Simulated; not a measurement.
```xyz
32
Lattice="-6.2792 6.2964 6.2745 6.2792 -6.2964 6.2745 6.2792 6.2964 -6.2745" Properties=species:S:1:pos:R:3 pbc="T T T"
In     6.1655     3.1435    -3.2174
In     6.2485     0.1663    -0.0629
In     6.2485    -3.3145     3.2002
In     3.2533     6.3011    -3.2174
In    -0.1137     0.0047     0.0802
In     3.2116     3.0916     0.0421
In     3.1703     0.1663     3.2002
In     6.2071     3.0916     3.0951
In     3.1630    -3.3112     6.2199
In    -0.0234     6.4594    -0.0546
In    -0.0234     2.9852     3.1918
In     3.2116     6.3530     3.0951
In    -0.0721     0.0566     6.3166
In     3.2533     3.1435     6.3547
In    -3.1162     6.4594     3.1918
In    -3.1089     2.9819     6.2116
Sb     1.5447    -1.5771     4.6979
As     7.8588     1.5580     1.5714
Sb     1.5948     4.7254    -1.5766
P     -1.5695     1.4909     4.6911
As     1.5599     1.5580     1.5658
As     4.7094     4.7223     1.5686
P      4.7097     1.6573     4.7207
Sb    -4.7344     4.7254     4.7139
Sb    -1.5698     4.7223     1.5686
As     1.5599     7.8867     1.5714
Sb     1.5948     4.7193     4.7139
P      4.7090    -4.8055     4.7207
As     1.5797     1.5903     7.8403
P      4.7094     4.7223    -4.7059
P      4.7090     1.6573    -1.5834
Sb     4.7094    -1.5741     1.5686
```

The mixing enthalpy is taken against the end members in the zinc blende type, relaxed in the same cell and mesh.

These are PBE (plane waves to 420 eV, PAW) values and carry that method's errors. Scalar-relativistic, without spin–orbit coupling; with elements this heavy it can move edges by tenths of an eV. Its k-point mesh 3×3×3, Fermi–Dirac width 0.01 eV.

Task: Give the composition and order of this alloy cell, and its volume, bond lengths, mixing enthalpy and gap.

Result: A 32-atom cell of In(P,As,Sb) started in the zinc blende structure, site fractions P 0.312, As 0.312, Sb 0.375, short-range order -0.25 among the nearest mixed sites of the first mixed sublattice (0 is random, a negative value favours unlike neighbours), space group I222 at the end, an ordered arrangement that its symmetry holds.
```
Quantity                                                                                                Value
----------------------------------------------------------  -------------------------------------------------
volume per atom                                                                                      31.01 Å³
In–Sb bonds (within 1.22 times the sum of covalent radii)        2.823 Å on average, from 2.811 to 2.839 (24)
As–In bonds (within 1.22 times the sum of covalent radii)        2.700 Å on average, from 2.681 to 2.724 (20)
In–P bonds (within 1.22 times the sum of covalent radii)         2.629 Å on average, from 2.613 to 2.646 (20)
mixing enthalpy per site of the mixed sublattice                                                       67 meV
departure of the mean lattice parameter from Vegard's line  under 0.15 %, inside the noise of the relaxations
PBE gap over the mesh and listed points off it                                            closed or nearly so
```
